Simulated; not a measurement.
Fluorite SrF2 was calculated with PBE-D3(BJ) (PAW).

Input file:

Input:
```yaml
crystal:
  lattice:
    - [0.0, 2.9276544483, 2.9276544483]
    - [2.9276544483, 0.0, 2.9276544483]
    - [2.9276544483, 2.9276544483, 0.0]
  atoms:
    - { symbol: Sr, position: [0.0, 0.0, 0.0] }
    - { symbol: F, position: [0.25, 0.25, 0.25] }
    - { symbol: F, position: [0.75, 0.75, 0.75] }
basis:
  ecutwfc: 520
  ecutrho_ratio: 4
  xc_grid: 2
kpoints:
  mp_grid: { grid: [10, 10, 10] }
hamiltonian:
  xc: pbe
  dispersion: d3bj
  pseudopotentials: { kind: paw }
scf:
  occupations: { method: fermi_dirac, width: 0.01 }
  convergence: { dr2_threshold: 0.0000000003 }
output:
  forces: true
  stress: true
  eigenvalues: true
```

The run printed, among other lines:

```
Crystal: 3 atoms, lattice volume = 50.187 Å³
Basis set: ecut = 520 eV, 1363 PW (Γ), exchange–correlation on 64×64×64 points (8 copies of the dense FFT grid, shifted against one another)
Bands: 16, of which v1, the nominal top of the filled ones, is band 12 counted from 1 (11 counted from 0)
Symmetry: 48 space group operations
Space group: Fm-3m (ITA 225), of the structure as read, at distance tolerance 3.7e-5 Å
k-points: 47 of 1000
Functional: x = pbe(κ = 0.804, μ = 0.2195149727645171), c = pbe(β = 0.06672455060314922)
SCF iter   1: F=—  HF=-5167.627012 eV  |F-HF|=—  |Δ(HF+E_count)|=         —  Δρ=9.21e-4  dr2=1.62e-4
SCF iter   2: F=—  HF=-5167.629070 eV  |F-HF|=—  |Δ(HF+E_count)|=   2.06e-3  Δρ=8.68e-4  dr2=2.69e-4
  ...
SCF iter   8: F=—  HF=-5167.629142 eV  |F-HF|=—  |Δ(HF+E_count)|=   2.16e-8  Δρ=2.26e-6  dr2=2.51e-9
SCF iter   9: F=-5167.629142 eV  HF=-5167.629142 eV  |F-HF|=1.18e-10  |Δ(HF+E_count)|=  6.98e-10  Δρ=5.54e-7  dr2=1.34e-10
SCF 1 converged in 9 iterations: F = -5167.629142 eV  dr2 = 1.34e-10
SCF converged after 9 iterations
Free energy (F): -5167.629142 eV
Internal energy: -5167.629142 eV  (E = F + TS)
E sigma→0 (E₀):  -5167.629142 eV
Fermi energy:    6.264124 eV
--- Forces (eV/Å), atoms counted from 1 ---
  atom   1  Sr    -0.00000000     0.00000000     0.00000000
  atom   2  F      0.00000000    -0.00000000    -0.00000000
  atom   3  F      0.00000000    -0.00000000    -0.00000000
--- Stress (GPa, compression-positive) ---
       -1.286005       0.000000       0.000000
       -0.000000      -1.286005      -0.000000
        0.000000       0.000000      -1.286005
  P = ⅓ Tr σ = -1.2860 GPa (-12.860 kbar)
```

The cell is one volume of an energy–volume scan, off the minimum.
